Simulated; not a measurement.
# MgCl2 (R-3m, No. 166): cohesive energy by level of theory

No measured value is used here.

```csv
level (code),value (eV/atom),cell (Å³/atom)
LDA,3.86,20.95
PBE-D3(BJ),3.57,22.25
r²SCAN+rVV10,3.71,22.15
```

Free atoms are spin-polarised, in the lowest state found; at levels without +SOC their spin–orbit coupling is left out.  LDA, PBE-D3(BJ), r²SCAN+rVV10: the relaxation could not lower the start's symmetry, so the cell can be a saddle point above a distorted one. Each level is taken at its own relaxed cell. Cutoffs differ between the levels. The program's density-functional and Hartree–Fock values are scalar-relativistic unless marked +SOC, with PAW data made under PBE.

The program is a code for electronic structure.
